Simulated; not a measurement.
The reference is ZrSiO4 (space group I4_1/amd, No. 141; a = 6.616 Å, c = 5.977 Å). Axes: x, y, z lie along a, b, c of the conventional cell.

Computed with Kohn–Sham DFT with the PBEsol functional, run with PAW and 420 eV plane waves, no SOC.

Strains are applied to the cell and any free atomic positions relax; under biaxial strain the out-of-plane vector relaxes too; under stress the whole cell relaxes.

One change was made to it. Results:

```json
[
 {"quantity": "volume per atom", "base": "10.90 Å³", "after": "10.94 Å³"},
 {"quantity": "energy relative to the base (free energy F)", "base": "0 meV/atom", "after": "+0.4 meV/atom"}
]
```

Which of these changes matches the shifts?
(A) biaxial strain +2.50 %, plane normal [001], relaxed out of plane
(B) uniaxial strain ε_yy = −0.79 %
(C) uniaxial strain ε_yy = −0.50 %
(D) uniaxial stress, 2 GPa tension along x

D, uniaxial stress, 2 GPa tension along x. For comparison, the volume per atom in the other runs: uniaxial strain ε_yy = −0.50 % gives 10.85 Å³; uniaxial strain ε_yy = −0.79 % gives 10.82 Å³; biaxial strain +2.50 %, plane normal [001], relaxed out of plane gives 11.29 Å³.

Stability under load was not tested beyond the relaxation.
